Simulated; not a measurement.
The reference is ZnSiP2 in the chalcopyrite structure (space group I-42d, No. 122; a = 5.306 Å, c = 10.380 Å). Axes: x, y, z lie along a, b, c of the conventional cell.

Computed with an electronic-structure code, LDA, PAW, cutoff 420 eV, no SOC.

Modification: every lattice vector is shortened by 2.25 %, atoms relaxed at fixed cell.

Question: Predict the stress tensor and what it implies for the stiffness.

Answer: Stress of the strained cell less that of the base (GPa, compression positive):
```
   7.76    0.00    0.00
   0.00    7.76    0.00
   0.00    0.00    7.80
```

Then B = −ΔP/(ΔV/V₀) with ΔV/V₀ = -0.0660 gives secant stiffness values (nonlinear terms included at this strain): B (at held cell shape, above the free-shape value) ≈ 118 GPa.

As a check, the harmonic strain energy −½ V₀ Δσ:ε is 30 meV/atom; the computed energy rise is 27 meV/atom.

Whether these cells are dynamically stable was not tested.
